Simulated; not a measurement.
**The (113) surface of silicon, 1 pair of surface atoms bonded, Cl on every dangling bond (bottom of the slab: built like the top, H on every dangling bond, free)**

These are PBE (plane waves to 420 eV, PAW) values and carry that method's errors.

Set-up: 44 atoms, 16.9 Å thick at the start with caps and adatoms; mesh 4x5x1; 0.025 eV smearing; dipole correction on; 4 atoms held, the rest relaxed; no symmetry held; no spin, no spin-orbit, no U. It is one candidate, not shown to be the stable structure of the face.

The gap of the slab on its k-mesh comes out as 1.00 eV and the highest filled level below the top vacuum level comes out as 5.91 eV. The energy released by relaxation comes out as 1.23 eV and the cost is roughly 40 core-minutes.
